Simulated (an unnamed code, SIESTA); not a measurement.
**One structure in several programs: ScCuO₂ (P6_3/mmc, 8 atoms in the cell)**

Relaxation of cell and atoms.

```
CELL_PARAMETERS angstrom
      3.22138     0.00000     0.00000
     -1.61069     2.78980     0.00000
      0.00000     0.00000    11.38010
ATOMIC_POSITIONS crystal
  Sc 0.00000 0.00000 0.00000
  Sc 0.00000 0.00000 0.50000
  Cu 0.66667 0.33333 0.75000
  Cu 0.33333 0.66667 0.25000
  O  0.33333 0.66667 0.41034
  O  0.66667 0.33333 0.58966
  O  0.66667 0.33333 0.91034
  O  0.33333 0.66667 0.08966
```

Shared settings, as the unnamed code writes them: kpoints.mp_grid.grid = 11 11 3; scf.occupations.method = fermi_dirac; scf.occupations.width = 0.05 eV. Potentials and cutoffs stand in the table.

```
code                                                                                                                       model  final volume (Å³/atom)  gap on the mesh (eV)       cutoff
------  ------------------------------------------------------------------------------------------------------------------------  ----------------------  --------------------  -----------
unnamed                                                                                      LDA (PW92), PAW files made with PBE                   12.13                 2.382       420 eV
SIESTA  LDA PW92, numerical atomic orbitals DZP, PseudoDojo LDA standard norm-conserving potentials (rewritten from UPF to PSML)                   12.06                 2.409  grid 400 Ry
```

Gaps are read on the mesh.

The spread over the programs that give each value: final volume within 0.07 Å³/atom; gap on the mesh within 0.027 eV.

SIESTA uses small atom-centred bases, whose incompleteness enters pressures, forces and empty levels differently from a plane-wave cutoff. The programs treat the finite-basis stress differently while the cell relaxes: the unnamed code adds an estimate of it.

The starting cell comes from a database of computed structures (which also holds hypothetical and non-ambient phases and stackings), without a prior relaxation at this level.

Keys are those of the unnamed code.
